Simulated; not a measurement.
```xyz
24
Lattice="3.9090 0.0000 0.0000 -1.9545 3.3853 0.0000 0.0000 0.0000 76.8944" Properties=species:S:1:pos:R:3 pbc="T T T"
Ca     0.0000     0.0000     0.0102
Ca     0.0000     4.5137     3.2100
Ca     0.0000     2.2568     6.4018
Ca     0.0000     0.0000     9.6016
Ca     0.0000     2.2568    12.8102
Ca     0.0000     0.0000    16.0176
Ca     0.0000     2.2568    19.2256
Ca     0.0000     0.0000    22.4331
Ca     0.0000     2.2568    25.6417
Ca     0.0000     0.0000    28.8415
Ca     0.0000     4.5137    32.0333
Ca     0.0000     2.2568    35.2331
Ca     0.0000     4.5137    38.4417
Ca     0.0000     2.2568    41.6491
Ca     0.0000     4.5137    44.8571
Ca     0.0000     2.2568    48.0645
Ca     0.0000     4.5137    51.2731
Ca     0.0000     2.2568    54.4729
Ca     0.0000     0.0000    57.6648
Ca     0.0000     4.5137    60.8646
Ca     0.0000     0.0000    64.0732
Ca     0.0000     4.5137    67.2806
Ca     0.0000     0.0000    70.4886
Ca     0.0000     4.5137    73.6960
```

The numbers are results of PBE (plane waves to 420 eV, PAW), not measurements. Scalar-relativistic, without spin–orbit coupling. Its k-point mesh 27×27×2, Fermi–Dirac width 0.1 eV.

Q: Which polytype is this, and how does it compare with the cubic form?

A: Ca 24R (hcchhhhh), stacking ACBABABABACBCBCBCBACACAC, hexagonality 75 %, space group R-3m (a stacking that need not occur in nature); +4 meV/atom against 3C, layer spacing over a = 0.8196 (ideal 0.8165).
